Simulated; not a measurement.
## A computed series for MgSe: response to strain

The parent structure is MgSe in the rock salt structure (space group Fm-3m, No. 225).

```
CELL_PARAMETERS angstrom
      0.00000     2.69565     2.69565
      2.69565     0.00000     2.69565
      2.69565     2.69565     0.00000
ATOMIC_POSITIONS crystal
  Mg 0.00000 0.00000 0.00000
  Se 0.50000 0.50000 0.50000
```

Cartesian axes are those of the cell as printed.

Strains are applied to the cell and any free atomic positions relax; under biaxial strain the out-of-plane vector relaxes too.

Computed with DFT with LDA, PAW potentials and a 420 eV plane-wave cutoff, no spin-orbit coupling.

```tsv
biaxial strain, plane normal [001], relaxed out of plane (%)	out-of-plane strain (%)
0	0.00
0.5	?
1	-0.51
1.5	-0.77
2	-1.02
2.5	-1.26
3	-1.51
```

Task: Fit ε⊥ = −νε + γε² (strains in %) to the rows shown and predict the withheld row.

Result: Least squares on the printed values gives ν = 0.52 (the biaxial Poisson response) and γ = 0.006 (largest residual 0.00 %); this predicts -0.26 %, and the run gives -0.26 %, in agreement.

Whether these cells are dynamically stable was not tested.
